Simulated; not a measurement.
## hcp Ru (1 0 0) on Si0.75Ge0.25, ordered (0 0 1), C on 3 of 6 substrate sites at each interface (film strained to the substrate, started from cuts of the bulks and a machine-learned relaxation; slabs Ge14Si46C6 and Ru64, which can lie off the formulas)

A periodic stack without vacuum, hcp Ru (1 0 0) on Si0.75Ge0.25, ordered (0 0 1), C on 3 of 6 substrate sites at each interface (film strained to the substrate, started from cuts of the bulks and a machine-learned relaxation; slabs Ge14Si46C6 and Ru64, which can lie off the formulas): substrate slab Ge14Si46C6, film Ru64, surface cells [[0, -1], [3, -1]] and [[2, 0], [2, 4]], film strained by -3.3 and +1.6 %, outermost planes GeSi/GeSi and Ru/Ru as cut, which need not be the usual terminations and can put a slab off its formula.

The start was prepared with a machine-learned potential, and the result is one local minimum, with the in-plane cell held and forces under 0.04 eV/Å; the film can end far from its bulk form.

These are PBE (plane waves to 420 eV, PAW) values and carry that method's errors. No spin–orbit coupling; the runs are not spin-polarised; PBE gaps are too small against experiment. Its k-point mesh 5×2×1, Fermi–Dirac width 0.05 eV.

- interface area: 91.8 Å²
- period: 23.24 Å
- heights between the nearest atoms of the two slabs at the two interfaces: -0.16 and -0.02 Å
- Ru–Si contacts across the interfaces within 1.22 times the sum of covalent radii: 46, mean 2.52 Å
- C–Ru contacts across the interfaces within 1.22 times the sum of covalent radii: 19, mean 2.10 Å
- Ge–Ru contacts across the interfaces within 1.22 times the sum of covalent radii: 8, mean 2.59 Å

```
CELL_PARAMETERS angstrom
      5.53156    -0.00012     0.11142
      5.53141    16.59821     0.14246
      0.94665     4.19329    23.26759
ATOMIC_POSITIONS crystal
  Ge 0.08264 0.96426 0.12402
  Ge 0.75322 0.29284 0.13172
  Ge 0.37185 0.61571 0.12996
  Si 0.40452 0.12919 0.12626
  Si 0.06997 0.45117 0.13402
  Si 0.68775 0.77982 0.13438
  C  0.66652 0.96970 0.02784
  C  0.26975 0.33194 0.02573
  Ge 0.81929 0.64492 0.03287
  Si 0.95823 0.16930 0.03244
  C  0.73616 0.45147 0.01433
  Si 0.23202 0.88829 0.03494
  Si 0.34001 0.04070 0.06818
  Si 0.96908 0.37962 0.06818
  Si 0.44084 0.73694 0.07084
  Si 0.52350 0.24167 0.07357
  Si 0.22034 0.54424 0.06824
  Si 0.76867 0.85347 0.04616
  Ge 0.07670 0.89427 0.36958
  Ge 0.72676 0.22671 0.36778
  Ge 0.39161 0.56214 0.37123
  Si 0.41434 0.06154 0.36735
  Si 0.04437 0.39505 0.36865
  Si 0.72882 0.72892 0.36694
  Si 0.73662 0.03009 0.18619
  Si 0.40723 0.35952 0.19175
  Si 0.04516 0.69034 0.19064
  Si 0.07283 0.18592 0.18963
  Si 0.72729 0.52079 0.19032
  Si 0.38545 0.85742 0.19034
  Ge 0.56938 0.92801 0.24649
  Ge 0.23422 0.25844 0.24823
  Ge 0.88772 0.59020 0.25185
  Si 0.90932 0.08998 0.24989
  Si 0.55739 0.42633 0.25176
  Si 0.21657 0.75971 0.24850
  Si 0.24402 0.99408 0.30913
  Si 0.89047 0.32823 0.30821
  Si 0.54719 0.66380 0.30902
  Si 0.56896 0.15829 0.30660
  Si 0.22695 0.49070 0.31188
  Si 0.89753 0.82663 0.30909
  C  0.14652 0.87782 0.60414
  C  0.61366 0.20026 0.58002
  Ge 0.38711 0.51282 0.53532
  Si 0.20680 0.11065 0.57186
  C  0.95478 0.31927 0.58388
  Si 0.85531 0.64791 0.57774
  Si 0.75061 0.97038 0.42894
  Si 0.37582 0.29858 0.42534
  Si 0.04685 0.63037 0.42958
  Si 0.07032 0.12401 0.42416
  Si 0.72390 0.46136 0.43317
  Si 0.41548 0.79244 0.42981
  Ge 0.60345 0.86562 0.48365
  Ge 0.17307 0.20564 0.48205
  Ge 0.87995 0.53582 0.50205
  Si 0.92885 0.03107 0.49178
  Si 0.47420 0.37900 0.48373
  Si 0.24401 0.69265 0.48531
  Si 0.47844 0.89766 0.57591
  Si 0.79909 0.27551 0.53292
  Si 0.40891 0.63809 0.58072
  Si 0.65226 0.10058 0.55475
  Si 0.19011 0.37930 0.56954
  Si 0.96476 0.77512 0.54517
  Ru 0.03539 0.00035 0.59731
  Ru 0.52743 0.99814 0.62821
  Ru 0.29610 0.24391 0.62939
  Ru 0.02162 0.50084 0.61095
  Ru 0.77276 0.24663 0.63740
  Ru 0.51726 0.49807 0.63366
  Ru 0.25697 0.75542 0.62893
  Ru 0.75082 0.75655 0.63445
  Ru 0.66836 0.11012 0.66437
  Ru 0.14840 0.10846 0.67012
  Ru 0.89757 0.36599 0.66370
  Ru 0.64505 0.61640 0.66931
  Ru 0.38352 0.36600 0.66701
  Ru 0.12974 0.61740 0.66563
  Ru 0.89686 0.86975 0.66950
  Ru 0.37488 0.86692 0.67542
  Ru 0.76499 0.97241 0.73671
  Ru 0.27157 0.97090 0.74007
  Ru 0.02376 0.22215 0.73404
  Ru 0.76844 0.47394 0.73407
  Ru 0.51264 0.22345 0.73333
  Ru 0.26021 0.47553 0.73214
  Ru 0.01303 0.72372 0.73453
  Ru 0.51348 0.72273 0.73815
  Ru 0.39608 0.08908 0.76937
  Ru 0.88783 0.08969 0.76724
  Ru 0.64042 0.34066 0.76542
  Ru 0.38482 0.59025 0.76954
  Ru 0.14073 0.34042 0.76691
  Ru 0.89168 0.58984 0.77021
  Ru 0.64573 0.83623 0.77466
  Ru 0.13469 0.83834 0.77206
  Ru 0.52587 0.94653 0.83811
  Ru 0.01596 0.94670 0.83755
  Ru 0.76074 0.19857 0.83403
  Ru 0.51421 0.44671 0.83567
  Ru 0.26523 0.19822 0.83647
  Ru 0.01343 0.44664 0.83747
  Ru 0.77316 0.69541 0.84208
  Ru 0.26508 0.69760 0.83868
  Ru 0.14150 0.06448 0.86674
  Ru 0.64971 0.06476 0.86685
  Ru 0.38497 0.31408 0.86889
  Ru 0.14888 0.56093 0.87363
  Ru 0.88496 0.31243 0.87001
  Ru 0.63960 0.56352 0.87077
  Ru 0.39190 0.81375 0.87451
  Ru 0.89584 0.81432 0.87602
  Ru 0.25696 0.92779 0.93602
  Ru 0.77943 0.92857 0.94128
  Ru 0.52201 0.17099 0.93397
  Ru 0.26082 0.41604 0.94129
  Ru 0.99038 0.16685 0.93287
  Ru 0.76485 0.41834 0.93588
  Ru 0.50720 0.67053 0.94087
  Ru 0.03580 0.67252 0.93994
  Ru 0.93485 0.02980 0.01508
  Ru 0.40692 0.04551 0.96854
  Ru 0.12965 0.27768 0.97218
  Ru 0.88797 0.53682 0.97101
  Ru 0.61931 0.28471 0.97443
  Ru 0.40508 0.53002 0.97708
  Ru 0.14043 0.79038 0.98732
  Ru 0.64083 0.78981 0.97573
```
